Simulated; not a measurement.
**A computed series for GaAs: response to strain**

The reference is GaAs in the zinc blende structure (space group F-43m, No. 216).

```xyz
2
Lattice="0.0000 2.8014 2.8014 2.8014 0.0000 2.8014 2.8014 2.8014 0.0000" Properties=species:S:1:pos:R:3 pbc="T T T"
Ga     0.0000     0.0000     0.0000
As     1.4007     1.4007     1.4007
```

Strains are applied to the cell and any free atomic positions relax.

The values are results of LDA (PAW, without spin-orbit coupling), not measurements.

Question: Only one of these has no band gap. Which?
(A) isotropic strain +1.00 %
(B) isotropic strain +2.50 %
(C) isotropic strain −1.50 %
(D) isotropic strain −2.00 %
(E) isotropic strain +1.50 %

Answer: B, isotropic strain +2.50 %. Computed: isotropic strain +2.50 %: zero; isotropic strain −2.00 %: 0.96 eV; isotropic strain +1.50 %: 0.16 eV; isotropic strain −1.50 %: 0.84 eV; isotropic strain +1.00 %: 0.26 eV

The mesh was chosen for an insulator and is coarse for the gapless case. Whether these cells are dynamically stable was not tested. The final runs are not spin-polarised. A zero or small gap of GaAs under isotropic strain +2.50 %, GaAs under isotropic strain +1.50 % and GaAs under isotropic strain +1.00 % can be the functional's error rather than a property of the material.
